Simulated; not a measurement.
## A computed series for SnO: stacking variants

Take SnO in the litharge type structure (space group P4/nmm, No. 129) as the base.

```yaml
crystal:
  lattice:
    - [3.77006, 0.00000, 0.00000]
    - [0.00000, 3.77006, 0.00000]
    - [0.00000, 0.00000, 4.55986]
  atoms:
    - { symbol: Sn, position: [0.50000, 0.00000, 0.25348] }
    - { symbol: Sn, position: [0.00000, 0.50000, 0.74652] }
    - { symbol: O, position: [0.00000, 0.00000, 0.00000] }
    - { symbol: O, position: [0.50000, 0.50000, 0.00000] }
```

Each stacking is fully relaxed; shifts [u, v] are in units of the layer's in-plane vectors (at 120° in hexagonal layers), while a₁, a₂ are such vectors taken at 60°.

Levels (PAW): PBEsol-D3(BJ) (420 eV, without spin-orbit coupling); r2SCAN (500 eV, spin-orbit coupling left out); PBEsol+SOC (420 eV, with spin-orbit coupling); HSE06 (420 eV, without spin-orbit coupling).

Band gaps by level, all at the geometries relaxed with PBEsol-D3(BJ):

```tsv
case	PBEsol-D3(BJ)	r2SCAN	PBEsol+SOC	HSE06
base	zero	zero	zero	–
one layer a cell, next layer shifted by [1/2, 0], start Cmcm	0.47 eV	0.62 eV	0.48 eV	0.97 eV
one layer a cell, next layer shifted by [0, 0], start P4/nmm	zero	zero	zero	–
one layer a cell, next layer shifted by [1/2, 1/2], start I4/mmm	1.96 eV	2.21 eV	1.96 eV	2.72 eV
```

Higher levels are single points at the geometry relaxed with the first level. HSE06 was sampled on its mesh, a few special points and the semilocal edge points, so its gap is an upper bound. Differences between runs with and without spin-orbit coupling are approximate. Each relaxation kept the symmetry of its starting cell; stability was not tested. Whether a small gap is open or closed can change with the level of theory.
